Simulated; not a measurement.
Starting geometry of a relaxation of a model of amorphous IGZO (In9Ga9Zn9O36), as a machine-learned potential (CHGNet) left it. It is a model cell: composition and starting density were chosen by hand, and all elements were melted together.

```
CELL_PARAMETERS angstrom
      9.26442     0.00000     0.00000
      0.00000     9.26442     0.00000
      0.00000     0.00000     9.26442
ATOMIC_POSITIONS crystal
  In 0.59599 0.14645 0.99478
  In 0.22001 0.57942 0.90436
  In 0.23654 0.22922 0.79768
  In 0.21674 0.24885 0.14866
  In 0.90612 0.57716 0.35485
  In 0.12793 0.17656 0.47495
  In 0.85323 0.93872 0.54181
  In 0.25614 0.65380 0.26031
  In 0.57702 0.46894 0.73136
  Ga 0.65337 0.81735 0.80565
  Ga 0.54932 0.72453 0.46679
  Ga 0.92714 0.01267 0.89801
  Ga 0.94312 0.64366 0.71610
  Ga 0.51985 0.07101 0.62967
  Ga 0.62289 0.45501 0.11541
  Ga 0.25474 0.51178 0.57469
  Ga 0.02151 0.93076 0.24649
  Ga 0.82796 0.24424 0.28925
  Zn 0.51174 0.33274 0.40351
  Zn 0.90430 0.38878 0.94441
  Zn 0.70966 0.90787 0.23485
  Zn 0.82181 0.30002 0.61838
  Zn 0.86931 0.69893 0.05125
  Zn 0.50996 0.74267 0.09849
  Zn 0.38173 0.99861 0.29762
  Zn 0.26609 0.95210 0.98516
  Zn 0.18929 0.89013 0.63903
  O  0.63359 0.26681 0.21751
  O  0.61765 0.93940 0.51220
  O  0.80132 0.38834 0.42600
  O  0.56908 0.99874 0.81403
  O  0.03205 0.72517 0.22597
  O  0.89143 0.91415 0.07536
  O  0.58965 0.25965 0.60285
  O  0.12875 0.36226 0.96954
  O  0.12096 0.00697 0.83843
  O  0.82897 0.18065 0.94276
  O  0.29911 0.74751 0.03412
  O  0.44868 0.52006 0.49253
  O  0.99843 0.61961 0.90606
  O  0.14627 0.52273 0.40144
  O  0.18994 0.01102 0.17554
  O  0.82395 0.49122 0.13014
  O  0.16922 0.67981 0.68190
  O  0.82009 0.46904 0.74453
  O  0.68616 0.71058 0.31570
  O  0.14459 0.34308 0.62473
  O  0.02905 0.25538 0.27578
  O  0.35053 0.45624 0.76868
  O  0.59067 0.36891 0.93720
  O  0.35618 0.15745 0.98057
  O  0.66527 0.70241 0.96666
  O  0.34002 0.20646 0.34522
  O  0.45192 0.54389 0.17225
  O  0.53275 0.96235 0.13984
  O  0.31678 0.07136 0.63210
  O  0.89051 0.70959 0.53842
  O  0.08624 0.94554 0.45360
  O  0.84487 0.03962 0.32305
  O  0.37785 0.80331 0.38305
  O  0.58184 0.69178 0.66793
  O  0.93516 0.13287 0.62025
  O  0.85146 0.86425 0.77124
```

Computed with PBE, scalar-relativistic without spin-orbit coupling (plane waves to 420 eV, PAW). Sampling: the zone centre alone; Fermi-Dirac width 0.02 eV; no spin polarisation. The cell is held.

Bonds are counted up to In-In 3.12 Å, In-Ga 2.90 Å, In-Zn 2.90 Å, In-O 2.68 Å, Ga-Ga 2.68 Å, Ga-Zn 2.68 Å, Ga-O 2.38 Å, Zn-Zn 2.68 Å, Zn-O 2.50 Å, O-O 1.58 Å. Two cations that share two anions don't count as bonded, nor two that share one unless they lie closer than In-In 3.04 Å, In-Ga 2.82 Å, In-Zn 2.82 Å, Ga-Ga 2.61 Å, Ga-Zn 2.61 Å, Zn-Zn 2.61 Å.

Problem. What does the relaxation do?

Solution. The energy falls by 6 meV/atom in 14 steps, and the largest force component goes from 0.36 to 0.019 eV/Å. Self-consistency was reached. Stress components of up to 2.4 GPa stay. Mean coordination at one set of cut-offs (metal atoms count anions alone where O, N, F or Cl are present): In 5.67 to 5.56, Ga 4.44 to 4.44, Zn 4.22 to 4.33, O 3.58 to 3.58.

Problem. Which 6 atoms move most, and how (Å, apart from the cell's own change and a common shift)?

Solution. 
```
atom     dx     dy     dz
----  -----  -----  -----
Zn27   0.37  -0.28  -0.55
Zn21  -0.25   0.16   0.41
O46   -0.27   0.05  -0.10
O36   -0.04   0.22   0.13
In5    0.22  -0.13   0.01
O60   -0.12   0.04   0.19
```
